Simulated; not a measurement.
# A computed series for CdTe: element substitutions

Start from CdTe in the zinc blende structure (space group F-43m, No. 216; a = 6.489 Å).

Each row replaces one element on all its sites; cell and atoms are relaxed.

Levels (PAW): PBEsol (420 eV, without spin-orbit coupling); r2SCAN (500 eV, no spin-orbit coupling).

Band gaps by level, all at the geometries relaxed with PBEsol:

```json
[
 {"case": "base", "PBEsol": "0.65 eV", "r2SCAN": "1.27 eV"},
 {"case": "Te → Pt", "PBEsol": "zero", "r2SCAN": "zero"},
 {"case": "Te → Se", "PBEsol": "0.48 eV", "r2SCAN": "1.10 eV"},
 {"case": "Te → Cr", "PBEsol": "zero", "r2SCAN": "zero"}
]
```

CrCd was run as a ferromagnet, with one Cr atom per cell; other magnetic orders were not ruled out for it. Single points use the geometry relaxed with PBEsol. With Pt and Te present, leaving out spin-orbit coupling can change the band edges. Whether these cells are dynamically stable was not tested. As relaxed here, CdPt and CrCd are hypothetical phases, not in the database extracts checked. Spin-polarised in the final run: PBEsol CrCd and r2SCAN CrCd; the other runs are not.
